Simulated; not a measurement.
A run: SnSe2 with a change (Se → S); r2SCAN+rVV10, PAW, 500 eV (no spin-orbit coupling).

Input:

Input:
```yaml
crystal:
  lattice:
    - [3.660859777, 0, 0]
    - [-1.8304298885, 3.1703975666, 0]
    - [0, 0, 5.9643695599]
  atoms:
    - { symbol: Sn, position: [0, 0, 0] }
    - { symbol: S, position: [0.3333333333, 0.6666666667, 0.2455451064] }
    - { symbol: S, position: [0.6666666667, 0.3333333333, 0.7544548936] }
basis: { ecutwfc: 500, ecutrho_ratio: 4, xc_grid: 4, fft_grid_basis: typed }
kpoints: { mp_grid: { grid: [10, 10, 6] } }
hamiltonian:
  xc: r2scan
  dispersion: rvv10
  pseudopotentials: { kind: paw }
scf: { occupations: { method: fermi_dirac, width: 0.05 }, convergence: { dr2_threshold: 0.0000000003 } }
output: { forces: true, stress: true }
checkpoint: { write: state.ck, write_every: 1000 }
```

Output (explanatory and most iteration lines left out):

```
Pseudopotential: Sn, paw, valence charge 14
Pseudopotential: S, paw, valence charge 6
Crystal: 3 atoms, lattice volume = 69.225 Å³
Basis set: ecut = 500 eV, 1761 PW (Γ), exchange–correlation on 108×108×180 points (64 copies of the dense FFT grid, shifted against one another)
Bands: 17, of which v1, the nominal top of the filled ones, is band 13 counted from 1 (12 counted from 0)
Symmetry: 12 space group operations
Space group: P-3m1 (ITA 164), of the structure as read, at distance tolerance 4.1e-5 Å
k-points: 72 of 600
Functional: x = r2scan, c = r2scan + rvv10(b = 11.95, C = 0.0093); τ floored in thin density (d = 2e-4 eV/Å³)
SCF iter   1: F=—  HF=-7848.695538 eV  |F-HF|=—  |Δ(HF+E_count)|=         —  Δρ=6.25e-3  dr2=2.10e-2  dr2_τ=1.65e-2  ethr=1.77e-3  ⟨swp⟩=6.3  Hψ=7271  notcnv=0
SCF iter   2: F=—  HF=-7848.721890 eV  |F-HF|=—  |Δ(HF+E_count)|=   2.64e-2  Δρ=3.42e-3  dr2=6.21e-3  dr2_τ=7.72e-5  ethr=8.09e-5  ⟨swp⟩=2.6  Hψ=2719  notcnv=0
SCF 1 converged in 8 iterations: F = -7848.720938 eV  dr2 = 6.95e-11
SCF converged after 8 iterations
Free energy (F): -7848.720938 eV
Internal energy: -7848.720938 eV  (E = F + TS)
E sigma→0 (E₀):  -7848.720938 eV
Fermi energy:    6.863200 eV
--- Forces (eV/Å), atoms counted from 1 ---
  atom   1  Sn     0.00000000    -0.00000000     0.00000000
  atom   2  S      0.00000000     0.00000000    -0.00000330
  atom   3  S      0.00000000    -0.00000000     0.00000330
--- Stress (GPa, compression-positive) ---
       -0.003246       0.000000       0.000000
        0.000000      -0.003246       0.000000
        0.000000       0.000000       0.006607
  P = ⅓ Tr σ = 0.0000 GPa (0.000 kbar)
```

Whether these cells are dynamically stable was not tested. The cell was made from SnSe2 by this change: Se → S.
